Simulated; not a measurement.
ZnInGaO4 under a change: O interstitial (started 2.14 Å from the nearest host atom), symmetric start

Base system: a 21-atom supercell of ZnInGaO₄ (space group R3m, No. 160; a = 3.3150 Å, c = 25.7543 Å (hexagonal axes)) at its relaxed geometry. This is an ordered model with Ga and Zn in separate layers; in the real crystal they share one site at random.

Perturbation: a neutral O interstitial (started 2.14 Å from the nearest host atom), symmetric start, atoms relaxed at fixed cell.

Method: PBEsol (plane waves to 420 eV, PAW, no SOC), earlier PAW set. Γ-centred 3×5×5 mesh, Fermi–Dirac width 0.01 eV.

```json
{
 "pressure": "5.2 GPa (base 0.0 GPa)",
 "gap_of_the_supercell": "zero (base 1.17 eV)",
 "largest_displacement_of_a_host_atom_from_its_site_in_the_perfect_cell": "0.44 Å",
 "final_site_of_the_added_atom": "3 Ga at 1.83–1.86 Å (trigonal pyramidal)"
}
```

Final structure:

```xyz
22
Lattice="1.6575 0.9570 8.5848 -4.9725 2.8709 0.0000 0.0000 -5.7418 0.0000" Properties=species:S:1:pos:R:3 pbc="T T T"
In     0.0072    -1.9355     8.5983
In    -1.6440     0.9648     8.5932
In    -3.3301    -1.8969     8.5983
Ga    -1.5283    -2.9705     5.5474
Ga    -3.4365    -0.0702     5.5158
Ga    -0.0216     0.1617     5.5474
Zn    -0.0049    -1.8267     3.0550
Zn    -1.7441     0.9070     3.0261
Zn    -3.2420    -1.9618     3.0550
O     -1.5726    -2.9379     3.4374
O     -3.4029    -0.0507     3.4383
O     -0.0156     0.1071     3.4374
O     -0.0060    -1.6466     5.1901
O     -1.8763     0.8307     5.2813
O     -3.0865    -2.0528     5.1901
O     -1.7420    -2.8161     7.5251
O     -3.2311     0.0484     7.5549
O      0.0052    -0.1005     7.5251
O      0.0005    -1.8851     1.0988
O     -1.6771     0.9456     1.0391
O     -3.2898    -1.9280     1.0988
O      0.0307    -3.8101     6.1030
```

Other magnetic orders, which the real material may have, were not ruled out. The cell is small, so the values are those of an ordered compound at a high defect concentration; dilute-limit values will differ. The defect started on the symmetric site and kept its symmetry, so it may sit on a saddle. Gaps under 0.05 eV, about the width of the smearing, are given as zero. The defect cell is spin-polarised and ends with 2.0 μB.

The program is a first-principles code.
